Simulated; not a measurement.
**Input and output of a self-consistent single point for HfB2 (P6mm, 3 atoms in the cell) (unnamed code)**

Method of the run: PBE (plane waves, PAW; the unnamed code).

Input:

Unnamed-code input:
```yaml
# HfB2
crystal:
  lattice:
    - [1.57471000, -2.72747800, 0.00000000]
    - [1.57471000, 2.72747800, 0.00000000]
    - [0.00000000, 0.00000000, 3.49044000]
  atoms:
    - { symbol: Hf, position: [0.00000000, 0.00000000, 0.01432500] }
    - { symbol: B, position: [0.33333300, 0.66666700, 0.50000000] }
    - { symbol: B, position: [0.66666700, 0.33333300, 0.50000000] }
basis:
  ecutwfc: 420.0
kpoints:
  mp_grid: { grid: [12, 12, 10] }
hamiltonian:
  xc: pbe
  pseudopotentials: { kind: paw }
scf:
  occupations: { method: gaussian, width: 0.1 }
output:
  forces: true
  eigenvalues: true
  stress: true
```

Output, abridged:

```
WARN the atoms were moved onto the symmetric positions of the space group found under crystal.symmetry.tolerance 1.0e-5 (fractional …
WARN dft: RAYON_NUM_THREADS=1 ignored (pool sized by the plan → 1); use --threads N
Pseudopotentials: kind: paw
Pseudopotential: Hf, paw, valence charge 26
Pseudopotential: B, paw, valence charge 3
Crystal: 3 atoms, lattice volume = 29.983 Å³
Basis set: ecut = 420 eV, 563 PW (Γ), exchange–correlation on 48×48×48 points (8 copies of the dense FFT grid, shifted against one another)
Bands: 20, of which v1, the nominal top of the filled ones, is band 16 counted from 1 (15 counted from 0)
Symmetry: 12 space group operations
Space group: P6mm (ITA 183), of the structure as read, at distance tolerance 3.1e-5 Å
k-points: 114 of 1440 (time reversal used)
Initial density: superposition of atomic densities (neutral atoms: chi_scale 0, normalization atom), corrected by the library's trained network
Initial wavefunctions: pseudopotential atomic-orbital guess
Eigensolver: davidson
Functional: x = pbe(κ = 0.804, μ = 0.2195149727645171), c = pbe(β = 0.06672455060314922)
SCF iter   1: F=—  HF=-16036.198234 eV  |F-HF|=—  |Δ(HF+E_count)|=         —  Δρ=1.81e-3  dr2=1.47e-3  ethr=1.77e-3  ⟨swp⟩=4.0  Hψ=8857  notcnv=0
all-band conjugate gradients solve this SCF's bands
preconditioner: auto → none
SCF iter   2: F=—  HF=-16036.197939 eV  |F-HF|=—  |Δ(HF+E_count)|=   2.95e-4  Δρ=1.05e-3  dr2=5.86e-4  ethr=4.58e-6  ⟨swp⟩=2.0  Hψ=3903  notcnv=0
SCF iter   3: F=—  HF=-16036.197837 eV  |F-HF|=—  |Δ(HF+E_count)|=   1.01e-4  Δρ=5.81e-4  dr2=1.62e-4  ethr=1.83e-6  ⟨swp⟩=2.0  Hψ=3645  notcnv=0  defer=1
SCF iter   4: F=—  HF=-16036.197749 eV  |F-HF|=—  |Δ(HF+E_count)|=   8.87e-5  Δρ=6.61e-5  dr2=1.26e-6  ethr=5.07e-7  ⟨swp⟩=2.0  Hψ=4099  notcnv=0  defer=1
SCF iter   5: F=—  HF=-16036.197742 eV  |F-HF|=—  |Δ(HF+E_count)|=   7.00e-6  Δρ=1.89e-5  dr2=1.07e-7  ethr=3.93e-9  ⟨swp⟩=2.0  Hψ=3714  notcnv=0  defer=1
SCF iter   6: F=-16036.197742 eV  HF=-16036.197742 eV  |F-HF|=9.22e-9  |Δ(HF+E_count)|=   1.40e-8  Δρ=7.19e-6  dr2=1.51e-8  ethr=3.13e-10  ⟨swp⟩=5.3  Hψ=10289  notcnv=0
SCF 1 converged in 6 iterations: F = -16036.197742 eV  dr2 = 1.51e-8
SCF converged after 6 iterations
Free energy (F): -16036.197742 eV
Harris-Foulkes:  -16036.197742 eV  (|F-HF|=9.22e-9)
Internal energy: -16036.195809 eV  (E = F + TS)
E sigma→0 (E₀):  -16036.196775 eV
Entropy (-TS):   -0.001933 eV (-0.644 meV/atom)
Fermi energy:    20.475832 eV
--- Per-component energies (eV) ---
  E_band       = 122.171237
  E_kinetic    = 525.165699
  E_local      = -5301.190997  (includes V_loc(G=0)·N_el)
  E_nonlocal   = -1221.912658
  E_hartree    = 2524.727445
  E_xc         = -366.756897
  E_vxc        = -345.966169  (∫ρ·V_xc dr)
  E_paw        = -7085.300044  (= ΣΔE_a)
  E_vpaw       = 1416.621742  (= ΣTr[D̂ρ^β])
  E_aug_tail   = -0.000007  (compensation charges beyond the density's cutoff)
  E_ewald      = -5110.928350
  E_smearing   = -0.001933  (= −TS)
  E_closure    = -0.000000  (closes the sum)
  Σ components = -16036.197742   (vs F -16036.197742, Δ=0.00e0)
--- Forces (eV/Å), atoms counted from 1 ---
  atom   1  Hf     0.00000000     0.00000000    -0.75675287
  atom   2  B     -0.00000000     0.00000000     0.37835149
  atom   3  B     -0.00000000    -0.00000000     0.37835149
  max |Σ_I F_I| component: 4.99e-5 eV/Å
--- Stress (GPa, compression-positive) ---
       -0.742639       0.000000      -0.000000
        0.000000      -0.742639       0.000000
        0.000000       0.000000      -0.328796
  P = ⅓ Tr σ = -0.6047 GPa (-6.047 kbar)
  The stress holds the Pulay correction. Without it, at fixed plane waves, as pw.x and ABINIT print it: P = -0.7945 GPa
--- Band table (eV; the first three rows and the last of 114) ---
  k-point 0: bands = ["-41.4917", "-10.3546", "-9.8819", "-9.8819", "6.6279", "8.5321", "8.5524", "8.5635", "8.5635", "8.5670", "8.5670", "8.6593", "17.1437", "17.4197", "17.4197", "17.7823", "24.2081", "24.2081", "24.9192", "24.9192"]
  k-point 1: bands = ["-41.4911", "-10.3806", "-9.8800", "-9.8800", "6.7831", "8.5307", "8.5524", "8.5650", "8.5650", "8.5655", "8.5655", "8.6594", "16.1444", "17.5210", "17.5210", "18.7257", "23.2467", "23.2467", "24.5864", "24.5864"]
  k-point 2: bands = ["-41.4894", "-10.4479", "-9.8751", "-9.8751", "7.2249", "8.5281", "8.5523", "8.5598", "8.5598", "8.5707", "8.5707", "8.6594", "14.8502", "17.8178", "17.8178", "19.8999", "22.1380", "22.1380", "23.7530", "23.7530"]
  k-point 113: bands = ["-41.4325", "-10.4293", "-10.3602", "-10.3602", "8.5453", "8.5453", "8.5580", "8.5600", "8.5600", "8.5805", "8.6341", "11.2552", "11.2552", "14.8364", "17.1583", "17.1583", "24.7161", "25.6616", "27.0500", "27.0500"]
```

The run converged in 6 iterations.

The starting cell has typed, rounded lattice constants, without a prior relaxation at this level. Its lattice was rescaled by up to half a per cent. One atom was moved a little off its site on purpose. Spin-orbit coupling is off. The unnamed code's pressure includes its estimate of the finite-basis (Pulay) stress.
